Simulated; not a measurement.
## A computed series for MoS2: response to strain

The parent structure is MoS$_{2}$ (space group P6_3/mmc, No. 194; a = 3.149 Å, c = 12.089 Å; layered, stacked along the Cartesian z axis). Axes: x lies along a and z along c of the hexagonal cell.

Strains are applied to the cell and any free atomic positions relax; under biaxial strain the out-of-plane vector relaxes too.

The values are results of Kohn–Sham DFT with the PBE-D3(BJ) functional, run with PAW and 420 eV plane waves, spin-orbit coupling left out, not measurements.

Notes on the quantities. pressure: mean of the normal stresses, compression positive.

| case | band gap | pressure | out-of-plane strain | width of the top valence band |
|---|---|---|---|---|
| base | 0.77 eV | 0.00 GPa | – | 1.69 eV |
| biaxial strain −3.00 %, plane normal [001], relaxed out of plane | 0.86 eV | 6.30 GPa | +1.06 % | 1.54 eV |
| biaxial strain −2.40 %, plane normal [001], relaxed out of plane | 0.84 eV | 4.93 GPa | +0.84 % | 1.59 eV |
| biaxial strain −1.80 %, plane normal [001], relaxed out of plane | 0.82 eV | 3.62 GPa | +0.62 % | 1.62 eV |
| biaxial strain −1.20 %, plane normal [001], relaxed out of plane | ? | ? | ? | ? |
| biaxial strain −0.60 %, plane normal [001], relaxed out of plane | 0.79 eV | 1.15 GPa | +0.20 % | 1.67 eV |

Problem. What belongs in the blanks?

Solution. 
- biaxial strain −1.20 %, plane normal [001], relaxed out of plane, band gap: 0.80 eV
- biaxial strain −1.20 %, plane normal [001], relaxed out of plane, pressure: 2.36 GPa
- biaxial strain −1.20 %, plane normal [001], relaxed out of plane, out-of-plane strain: +0.40 %
- biaxial strain −1.20 %, plane normal [001], relaxed out of plane, width of the top valence band: 1.65 eV

Stability against distortions was not tested.
